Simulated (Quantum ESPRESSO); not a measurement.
Output of a Quantum ESPRESSO run (abridged):

```
     G-vector sticks info
     --------------------
     sticks:   dense  smooth     PW     G-vecs:    dense   smooth      PW
     Sum         925     925    253               105423   105423   15703

     bravais-lattice index     =            4
     lattice parameter (alat)  =       6.9371  a.u.
     unit-cell volume          =    1332.4721 (a.u.)^3
     number of atoms/cell      =            3
     number of atomic types    =            2
     number of electrons       =        24.00
     number of Kohn-Sham states=           16
     kinetic-energy cutoff     =      70.0000  Ry
     charge density cutoff     =     280.0000  Ry
     scf convergence threshold =      1.0E-09
     mixing beta               =       0.3000
     number of iterations used =            8  local-TF  mixing
     Exchange-correlation= PBE
                           (   1   4   3   4   0   0   0)

     crystal axes: (cart. coord. in units of alat)
               a(1) = (   1.000000   0.000000   0.000000 )
               a(2) = (  -0.500000   0.866025   0.000000 )
               a(3) = (   0.000000   0.000000   4.608768 )

     reciprocal axes: (cart. coord. in units 2 pi/alat)
               b(1) = (  1.000000  0.577350 -0.000000 )
               b(2) = (  0.000000  1.154701  0.000000 )
               b(3) = (  0.000000 -0.000000  0.216978 )

     ./Zr.upf
     Pseudo is Norm-conserving + core correction, Zval = 12.0
     Using radial grid of 1622 points,  6 beta functions with:

     ./S.upf
     Pseudo is Norm-conserving + core correction, Zval =  6.0
     Using radial grid of 1148 points,  6 beta functions with:

     atomic species   valence    mass     pseudopotential
     Zr               12.00    91.22400     Zr( 1.00)
     S                 6.00    32.06000     S ( 1.00)

     12 Sym. Ops., with inversion, found

   Cartesian axes

     site n.     atom                  positions (alat units)
         1        Zr     tau(   1) = (   0.0000000   0.0000000   2.3043700  )
         2        S      tau(   2) = (  -0.0000000   0.5773503   2.7019177  )
         3        S      tau(   3) = (   0.5000000   0.2886751   1.9068500  )

     number of k points=     4  Fermi-Dirac smearing, width (Ry)=  0.0015
                       cart. coord. in units 2pi/alat
        k(    1) = (   0.0000000   0.0000000   0.0000000), wk =   0.1250000
        k(    2) = (   0.0000000   0.2886751   0.0000000), wk =   0.7500000
        k(    3) = (   0.0000000  -0.5773503   0.0000000), wk =   0.3750000
        k(    4) = (   0.2500000   0.4330127   0.0000000), wk =   0.7500000

     Dense  grid:   105423 G-vectors     FFT dimensions: (  40,  40, 180)

     Initial potential from superposition of free atoms

     starting charge      23.9976, renormalised to      24.0000

     negative rho (up, down):  2.250E-05 0.000E+00

     Self-consistent Calculation

     iteration #  1     ecut=    70.00 Ry     beta= 0.30
     Davidson diagonalization with overlap
     ethr =  1.00E-02,  avg # of iterations =  3.0

     Threshold (ethr) on eigenvalues was too large:
     Diagonalizing with lowered threshold

     Davidson diagonalization with overlap
     ethr =  9.09E-04,  avg # of iterations =  1.2

     total energy              =    -145.62071480 Ry
     estimated scf accuracy    <       0.21747284 Ry

     iteration #  2     ecut=    70.00 Ry     beta= 0.30
     Davidson diagonalization with overlap
     ethr =  9.06E-04,  avg # of iterations =  1.0

     total energy              =    -145.57373103 Ry
     estimated scf accuracy    <       0.11988417 Ry

     iteration #  3     ecut=    70.00 Ry     beta= 0.30
     Davidson diagonalization with overlap
     ethr =  5.00E-04,  avg # of iterations =  3.0

     total energy              =    -145.59517117 Ry
     estimated scf accuracy    <       0.01400202 Ry

   [... 17 blocks of this kind left out ...]

     iteration # 21     ecut=    70.00 Ry     beta= 0.30
     Davidson diagonalization with overlap
     ethr =  4.68E-12,  avg # of iterations =  4.5

     total energy              =    -145.59455247 Ry
     estimated scf accuracy    <          1.4E-09 Ry

     iteration # 22     ecut=    70.00 Ry     beta= 0.30
     Davidson diagonalization with overlap
     ethr =  4.68E-12,  avg # of iterations =  2.0

     End of self-consistent calculation

          k = 0.0000 0.0000 0.0000 ( 13195 PWs)   bands (ev):

   -50.7568 -28.8154 -28.6572 -28.6572 -14.1617 -13.0295  -5.5002  -4.3850
    -4.3850  -2.6212  -1.7836  -1.7836  -0.1437  -0.1437   0.7533   3.3776

          k = 0.0000 0.2887 0.0000 ( 13178 PWs)   bands (ev):

   -50.7476 -28.7921 -28.7814 -28.6852 -13.6290 -13.0888  -5.0926  -4.7602
    -4.1404  -4.0241  -2.6296  -2.2482  -0.3197   1.0137   1.3899   2.7467

   [... 2 blocks of this kind left out ...]

     the Fermi energy is    -1.2063 ev

!    total energy              =    -145.59455249 Ry
     estimated scf accuracy    <          5.0E-10 Ry
     smearing contrib. (-TS)   =      -0.00000000 Ry
     internal energy E=F+TS    =    -145.59455249 Ry

     The total energy is F=E-TS. E is the sum of the following terms:
     one-electron contribution =    -559.73703885 Ry
     hartree contribution      =     280.45504367 Ry
     xc contribution           =     -32.58549176 Ry
     ewald contribution        =     166.27293446 Ry

     convergence has been achieved in  22 iterations

     Forces acting on atoms (cartesian axes, Ry/au):

     atom    1 type  1   force =    -0.00000000    0.00000000    0.00000000
     atom    2 type  2   force =    -0.00000000   -0.00000000   -0.00244868
     atom    3 type  2   force =     0.00000000    0.00000000    0.00244868

     Total force =     0.003463     Total SCF correction =     0.000054

          total   stress  (Ry/bohr**3)                   (kbar)     P=        1.91
   0.00002462  -0.00000000   0.00000000            3.62       -0.00        0.00
  -0.00000000   0.00002462   0.00000000           -0.00        3.62        0.00
   0.00000000   0.00000000  -0.00001021            0.00        0.00       -1.50

   JOB DONE.
```

Problem. Reconstruct the input of this run.

Solution. Other spellings and defaults could give the same log, and not every line can be read from it. The input that was run (DFT, PBE, plane waves, PseudoDojo standard norm-conserving (PBE) pseudopotentials):

```fortran
&control
   calculation = 'scf'
   prefix = 'ZrS2'
   outdir = './work'
   pseudo_dir = './'
   tprnfor = .true.
   tstress = .true.
/
&system
   ibrav = 4
   celldm(1) = 6.9371468779
   celldm(3) = 4.608767640192
   nat = 3
   ntyp = 2
   ecutwfc = 70
   occupations = 'smearing'
   smearing = 'fermi-dirac'
   degauss = 0.00147
/
&electrons
   conv_thr = 1.0d-9
   mixing_beta = 0.3
   mixing_mode = 'local-TF'
/
ATOMIC_SPECIES
Zr    91.2240  Zr.upf
S     32.0600  S.upf
ATOMIC_POSITIONS crystal
Zr    0.0000000000    0.0000000000    0.4999970000
S     0.3333333333    0.6666666667    0.5862560000
S     0.6666666667    0.3333333333    0.4137440000
K_POINTS automatic
4 4 1  0 0 0
```

The starting cell has typed, rounded lattice constants, without a prior relaxation at this level. The slab is cut from that crystal, and its faces are unrelaxed. Its lattice was rescaled by up to half a per cent. The slab is a single S–Zr–S layer, so no Zr–S bonds are cut at its faces. Spin polarisation is off, which suits this closed-shell d⁰ insulator.
